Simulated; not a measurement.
System: antifluorite K2S. Method: G0W0@r²SCAN (plane waves, hard PAW, contour deformation).

The cell has the measured lattice parameters. Conventional cell: a = 7.3910 Å, b = 7.3910 Å, c = 7.3910 Å, α = 90.00°, β = 90.00°, γ = 90.00°.

The quasiparticle gap at Γ at a fixed k mesh 2×2×2:

```
response cutoff           value (eV)
------------------------  ----------
150 eV, 774 empty bands        4.300
200 eV, 1191 empty bands       4.326
250 eV, 1664 empty bands       4.338
300 eV, 2188 empty bands       4.344
```

Q: Taking the value to converge with the response cutoff E as E^(−3/2), extrapolate from the last two rows.

A: With y = y∞ + c/w and weights w = 3953 and 5196 for the last two rows, y∞ = (w2 y2 − w1 y1)/(w2 − w1) = (5196 × 4.344 − 3953 × 4.338)/1243 = 4.363 eV, which lies 0.019 beyond the last row. Successive pairs of rows give 4.374, 4.368, 4.363. The limit also hangs on the law assumed, so its last digits aren't firm.

The other settings are not extrapolated, so this is the limit in one setting alone.

The smallest gap on this mesh is indirect, 4.16 eV at the 300 eV cutoff, from the valence top at X to the conduction bottom at Γ.
